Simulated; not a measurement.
The parent structure is ZnTe in the zinc blende structure (space group F-43m, No. 216; a = 6.115 Å). Axes: x, y, z lie along the cube axes.

Calculations: Kohn–Sham DFT with the r2SCAN functional, run with PAW and 500 eV plane waves, no spin-orbit coupling, earlier PAW set.

Before the change:

```
Item                   Result
-------------  --------------
Electron mass  0.11 mₑ (at Γ)
```

Perturbation: the symmetric strain tensor [-0.0075 -0.0049 0.0127; -0.0049 0.0006 -0.0109; 0.0127 -0.0109 -0.0180], atoms relaxed at fixed cell.

Q: Estimate the effect on the electron mass.

A: The electron mass (principal values) becomes 0.10, 0.12, 0.13 mₑ (at Γ) (base: 0.11 mₑ (at Γ)).

Q: What happens to the energy relative to the base?

A: The energy grows by 7.2 meV/atom.

With Te present, leaving out spin-orbit coupling can change the band edges. The levels and masses belong to the bands next to the band gap. Masses are band curvatures over ±0.01 Å⁻¹ around the edge. One number stands for values within 4 % of each other. No phonon test of stability was made.
